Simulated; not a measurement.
Unnamed-code run on CaS (Fm-3m, 2 atoms in the cell): self-consistent single point.

Computed with PBEsol, default PAW files made with PBE (plane waves; the unnamed code).

```
CaS
1.0
    0.00000     2.83647     2.83647
    2.83647     0.00000     2.83647
    2.83647     2.83647     0.00000
Ca S
1 1
Direct
  0.00000   0.00000   0.00000
  0.50000   0.50000   0.50000
```

Reference input (self-consistent single point, DFT, PBEsol, plane waves, default PAW files made with PBE): basis.ecutwfc = 30.9 Ry; kpoints.mp_grid.grid = 8 8 8; hamiltonian.xc = pbesol; hamiltonian.pseudopotentials = {kind: paw} (the program's default PAW files); scf.occupations.method = fermi_dirac; scf.occupations.width = 0.0007 Ry. This run's input differs from it in these lines:

Unnamed-code input:
```diff
@@ -11,3 +11,3 @@
 kpoints:
-  mp_grid: { grid: [8, 8, 8] }
+  mp_grid: { grid: [10, 10, 10], shift: [0.5, 0.5, 0.5] }
 hamiltonian:
```

Log, with long lists cut:

```
SCF iter   1: F=—  HF=-2683.054476 eV  |F-HF|=—  |Δ(HF+E_count)|=         —  Δρ=4.15e-3  dr2=1.26e-2  ethr=1.77e-3  ⟨swp⟩=7.3  Hψ=9577  notcnv=0
all-band conjugate gradients solve this SCF's bands
preconditioner: auto → none
SCF iter   2: F=—  HF=-2683.050138 eV  |F-HF|=—  |Δ(HF+E_count)|=   4.34e-3  Δρ=1.20e-3  dr2=4.29e-4  ethr=7.90e-5  ⟨swp⟩=2.1  Hψ=2980  notcnv=0
SCF iter   3: F=—  HF=-2683.050089 eV  |F-HF|=—  |Δ(HF+E_count)|=   4.93e-5  Δρ=4.97e-4  dr2=8.57e-5  ethr=2.68e-6  ⟨swp⟩=2.1  Hψ=2518  notcnv=0
SCF iter   4: F=—  HF=-2683.050115 eV  |F-HF|=—  |Δ(HF+E_count)|=   2.63e-5  Δρ=1.37e-4  dr2=4.32e-6  ethr=5.36e-7  ⟨swp⟩=2.0  Hψ=1634  notcnv=0
iter 5 did not close the SCF: its close was put off for the readings that it lacked (scf_convergence_deferred on its scf_iter line)
SCF iter   5: F=-2683.050116 eV  HF=-2683.050116 eV  |F-HF|=3.07e-8  |Δ(HF+E_count)|=   1.12e-6  Δρ=1.01e-5  dr2=5.46e-8  ethr=2.70e-8  ⟨swp⟩=2.0  Hψ=1746  notcnv=0
SCF iter   6: F=-2683.050116 eV  HF=-2683.050116 eV  |F-HF|=3.80e-10  |Δ(HF+E_count)|=   2.53e-9  Δρ=2.08e-6  dr2=1.38e-9  ethr=3.42e-10  ⟨swp⟩=2.4  Hψ=4626  notcnv=0
SCF 1 converged in 6 iterations: F = -2683.050116 eV  dr2 = 1.38e-9
Free energy (F): -2683.050116 eV
Internal energy: -2683.050116 eV  (E = F + TS)
E sigma→0 (E₀):  -2683.050116 eV
Fermi energy:    7.132371 eV
--- Forces (eV/Å), atoms counted from 1 ---
  atom   1  Ca    -0.00000000    -0.00000000    -0.00000000
  atom   2  S      0.00000000    -0.00000000     0.00000000
--- Stress (GPa, compression-positive) ---
       -1.247648      -0.000061      -0.000061
       -0.000061      -1.247648      -0.000061
       -0.000061      -0.000061      -1.247648
  P = ⅓ Tr σ = -1.2476 GPa (-12.476 kbar)
  The stress holds the Pulay correction. Without it, at fixed plane waves, as pw.x and ABINIT print it: P = -1.2494 GPa
```

The run converged in 6 iterations. Against the reference run the free energy hardly moves (within 1 meV/atom), the pressure stays at -1.25 GPa and the gap on the mesh goes from 2.211 to 2.338 eV.

The starting cell has typed, rounded lattice constants, without a prior relaxation at this level. Its lattice was rescaled by up to half a per cent. The unnamed code's pressure includes its estimate of the finite-basis (Pulay) stress. Another mesh or the band path of this cell gives a smaller gap, so this value is not converged in the mesh.

The mesh has a lower symmetry than the crystal, so small shear stresses that the space group forbids appear (-0.00006 GPa here). The forces stay zero, since both atoms sit on inversion centres, which the mesh keeps.

The larger gap comes from the sampling: the shifted mesh leaves out Γ, where the reference run has its highest filled level (6.007 eV, against 5.965 eV here), and its lowest empty level is also higher (8.303 against 8.219 eV).
